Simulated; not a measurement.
White tin (β-Sn)

The numbers are results of PBE-D3(BJ) (plane waves, PAW), not measurements.

Run with plane-wave cutoff 520 eV, 24×24×24 k mesh, Fermi–Dirac smearing 0.097 eV (set by the program), scalar-relativistic PAW data made under PBE.

Cell: relaxed at this level.

- elastic constant C11: 64.5 GPa
- elastic constant C12: 64.4 GPa
- elastic constant C13: 32.3 GPa
- elastic constant C33: 95.1 GPa
- elastic constant C44: 22.5 GPa
- elastic constant C66: 23.3 GPa
- Voigt–Reuss–Hill bulk modulus: 53.6 GPa
- polycrystal shear modulus (Hill average): 10.2 GPa
- Young modulus: 28.7 GPa
- Poisson ratio: 0.411

C11 and C12 nearly coincide here, so the crystal is close to a shear instability at this level, whereas the measured C11 is clearly above C12. The Hill shear modulus is therefore the midpoint of very distant bounds (Voigt 20.0 GPa, Reuss 0.4 GPa). It, the Young modulus and the Poisson ratio are not reliable estimates for polycrystalline tin.

Measured, for comparison: elastic constant C11 75.3 GPa, elastic constant C12 61.6 GPa, elastic constant C13 44 GPa, elastic constant C33 95.5 GPa, elastic constant C44 21.9 GPa, elastic constant C66 23.4 GPa (temperature not stated, not corrected to a static lattice; as tabulated in Blaschke (2018), arXiv:1804.01586). Computed (rounded) less measured: elastic constant C11 -14 %, elastic constant C12 +5 %, elastic constant C13 -27 %, elastic constant C33 -0.4 %, elastic constant C44 +3 %, elastic constant C66 -0.4 %. A static lattice is as a rule a little smaller and stiffer than an uncorrected measurement, which narrows the difference in the elastic constant C12, elastic constant C44 and would widen misses of the other sign.

Note: the dispersion coefficients are held fixed in the derivatives.

Elastic constants are with the ions relaxed.

Spin–orbit coupling is not included.

The computed numbers hold no vibrational or temperature effects.
